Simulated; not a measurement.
Band offset of MgSe/LiBr (001) on BaO by the potential line-up, from a (001) superlattice of 6 layers of MgSe and 6 of LiBr (both in the rock salt type), in-plane lattice that of BaO; the cell holds Mg6Se6Li6Br6. Offsets are the edge of LiBr less that of MgSe.

Values marked by level come from PBE (plane waves to 420 eV, PAW); HSE06 (plane waves to 420 eV, PAW); HSE06 with spin-orbit coupling (plane waves to 420 eV, PAW). Geometries and values that name no level are of the first. Values not marked SOC have no spin–orbit coupling; PBE gaps are too small against experiment. Its k-point mesh 6×6×1, Fermi–Dirac width 0.01 eV. HSE06 ran on meshes of its own (5×5×4, 4×4×1); its edges and gaps are taken over the mesh and over extra points off it, mostly where PBE has its edges.

| quantity (eV) | MgSe | LiBr |
|---|---|---|
| valence edge over the bulk's mean potential (HSE06) | 1.933 | -0.203 |
| conduction edge over the same (HSE06) | 4.433 | 5.849 |

In the superlattice the mean electrostatic potential energy in LiBr lies +0.232 eV against that in MgSe (PBE).

Problem. Work out the offsets and the type of alignment.

Solution. Valence: -0.203 − (1.933) + (+0.232) = -1.90 eV. Conduction: 5.849 − (4.433) + (+0.232) = +1.65 eV. The junction is type I (straddling).
